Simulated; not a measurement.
Input and output of a self-consistent single point for the (001) slab of Pd (cut from a parent of space group no. 225; 4 atoms in the cell) (unnamed code).

Computed with PBE, PAW files (plane waves; the unnamed code).

The change in words: atoms moved at random. Reference geometry:
```xyz
4
Lattice="2.7148 0.0000 0.0000 -2.7148 2.7148 0.0000 0.0000 0.0000 21.8760" Properties=species:S:1:pos:R:3 pbc="T T T"
Pd     0.0000     0.0000     9.9587
Pd     1.3574     1.3574     8.0000
Pd     0.0000     0.0000    13.8760
Pd     1.3574     1.3574    11.9173
```

Reference input (self-consistent single point, DFT, PBE, plane waves, PAW files): basis.ecutwfc = 420 eV; kpoints.mp_grid.grid = 11 11 1; hamiltonian.xc = pbe; hamiltonian.pseudopotentials = {kind: paw} (the program's default PAW files); scf.occupations.method = fermi_dirac; scf.occupations.width = 0.05 eV. This run's input differs from it in these lines:

Unnamed-code input:
```diff
@@ -6,6 +6,6 @@
   atoms:
-    - { symbol: Pd, position: [0.000000, 0.000000, 0.455234] }
-    - { symbol: Pd, position: [1.000000, 0.500000, 0.365698] }
-    - { symbol: Pd, position: [0.000000, 0.000000, 0.634302] }
-    - { symbol: Pd, position: [1.000000, 0.500000, 0.544766] }
+    - { symbol: Pd, position: [0.003357, 0.007777, 0.455501] }
+    - { symbol: Pd, position: [1.003729, 0.496629, 0.364762] }
+    - { symbol: Pd, position: [-0.006686, 0.016329, 0.635035] }
+    - { symbol: Pd, position: [0.999600, 0.479265, 0.544703] }
 basis:
```

Output, abridged:

```
SCF iter   1: F=—  HF=-27893.904514 eV  |F-HF|=—  |Δ(HF+E_count)|=         —  Δρ=9.70e-2  dr2=1.97e1  ethr=3.10e-3  ⟨swp⟩=7.1  Hψ=11036  notcnv=0  defer=7
all-band conjugate gradients solve this SCF's bands
preconditioner: auto → LDOS
SCF iter   2: F=—  HF=-27894.381891 eV  |F-HF|=—  |Δ(HF+E_count)|=   4.77e-1  Δρ=1.04e-1  dr2=1.63e1  ethr=3.10e-3  ⟨swp⟩=3.4  Hψ=7364  notcnv=0  defer=90
   [... lines left out ...]
SCF iter  10: F=—  HF=-27890.151850 eV  |F-HF|=—  |Δ(HF+E_count)|=   1.24e-4  Δρ=2.58e-5  dr2=1.85e-6  ethr=1.29e-8  ⟨swp⟩=3.1  Hψ=4868  notcnv=0  defer=113
SCF iter  11: F=—  HF=-27890.151850 eV  |F-HF|=—  |Δ(HF+E_count)|=   5.68e-8  Δρ=1.65e-5  dr2=8.74e-7  ethr=2.57e-9  ⟨swp⟩=1.3  Hψ=2829  notcnv=0  defer=113
SCF iter  12: F=—  HF=-27890.151850 eV  |F-HF|=—  |Δ(HF+E_count)|=   8.07e-8  Δρ=8.40e-6  dr2=3.65e-7  ethr=1.21e-9  ⟨swp⟩=2.1  Hψ=3537  notcnv=0  defer=113
SCF iter  13: F=-27890.151850 eV  HF=-27890.151850 eV  |F-HF|=9.98e-9  |Δ(HF+E_count)|=   4.34e-8  Δρ=3.90e-6  dr2=6.24e-8  ethr=1.39e-10  ⟨swp⟩=13.5  Hψ=13408  notcnv=0
SCF 1 converged in 13 iterations: F = -27890.151850 eV  dr2 = 6.24e-8
Free energy (F): -27890.151850 eV
Internal energy: -27890.076301 eV  (E = F + TS)
E sigma→0 (E₀):  -27890.114075 eV
Entropy (-TS):   -0.075549 eV (-18.887 meV/atom)
Fermi energy:    3.951358 eV
--- Forces (eV/Å), atoms counted from 1 ---
  atom   1  Pd     0.26119470    -0.28158615    -0.33936818
  atom   2  Pd    -0.07665812     0.07728291    -0.19585556
  atom   3  Pd     0.27842343    -0.24599621     0.34049969
  atom   4  Pd    -0.46295796     0.45029689     0.19477321
--- Stress (GPa, compression-positive) ---
        1.156029      -0.090483       0.340096
       -0.090483       1.162659      -0.239324
        0.340096      -0.239324       2.092115
  P = ⅓ Tr σ = 1.4703 GPa (14.703 kbar)
  The stress holds the Pulay correction. Without it, at fixed plane waves, as pw.x and ABINIT print it: P = 1.4462 GPa
```

The run converged in 13 iterations. Against the reference run the free energy goes up by 9.2 meV/atom and the largest force goes from 0.328 to 0.675 eV/Å.

The starting cell comes from a database of computed structures (which also holds hypothetical and non-ambient phases and stackings), without a prior relaxation at this level. The slab is cut from that crystal, and its faces are unrelaxed. Its lattice was rescaled in the plane by a random factor within 2.5 % of one. For this run, on top of that: atoms moved at random. Spin polarisation is off. The two faces of the reference slab are equivalent by symmetry; only the random displacements make them differ here. No dipole correction was used.
